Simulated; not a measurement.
The reference is InP in the zinc blende structure (space group F-43m, No. 216; a = 5.907 Å).

Levels (PAW): r2SCAN (500 eV, no SOC); HSE06 (420 eV, scalar-relativistic without spin-orbit coupling).

Its gap is 1.03 eV with r2SCAN and 1.36 eV with HSE06.

It is then changed as follows: a fraction x = 0.667 of the P sites is given to As, ordered in a cell of 6 atoms (starting symmetry P3m1) and fully relaxed.

With r2SCAN the gap becomes 0.33 eV.

If the HSE06 correction stayed the same, what would the HSE06 gap be, and what does the HSE06 run give?

A rigid correction of +0.33 eV gives 0.66 eV. The HSE06 run gives 0.61 eV, so the correction itself changes by -0.05 eV.

Single points use the geometry relaxed with r2SCAN. These are small ordered cells, not random alloys; other orderings at the same x differ. Stability against distortions was not tested. A zero or small gap of InAs can be the functional's error rather than a property of the material.
